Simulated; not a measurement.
## MgO, alloy series

Start from MgO in the rock salt structure (space group Fm-3m, No. 225; a = 4.2537 Å).

The other end (x = 1) is CaO in the rock salt structure (space group Fm-3m, No. 225): 14.09 Å³/atom, gap 3.66 eV.

Ca replaces a fraction x of Mg; each row is one arrangement (x, atoms in the cell, starting space group or random), fully relaxed.

Calculations: unnamed code, PBE, PAW, cutoff 420 eV, spin-orbit coupling left out.

| Ca fraction x | volume per atom (Å³/atom) |
|---|---|
| 0 | 9.621 |
| 0.25 (P4/mmm, 8 atoms) | 10.947 |
| 0.25 (R-3m, 8 atoms) | 10.698 |
| 0.5 (I4_1/amd, 8 atoms) | 11.998 |
| 0.5 (Pmmn, 8 atoms) | 11.901 |
| 0.5 (R-3m, 4 atoms) | 11.813 |
| 0.667 (Immm, 6 atoms) | ? |
| 0.75 (Pm-3m, 8 atoms) | 13.166 |
| 1 | 14.092 |

Task: Fit V(x) = (1 − x) V(0) + x V(1) − b x(1 − x) with the ends held (b = 0 is Vegard's rule) to the rows shown and predict the withheld row.

Result: Least squares on the printed values gives b = -0.35 Å³/atom, against 12.603 Å³/atom from the straight line alone (largest residual 0.142 Å³/atom); this predicts 12.681 Å³/atom, and the run gives 12.674 Å³/atom, 0.007 lower.

These are small ordered cells, not random alloys; other orderings at the same x differ. Whether these cells are dynamically stable was not tested.
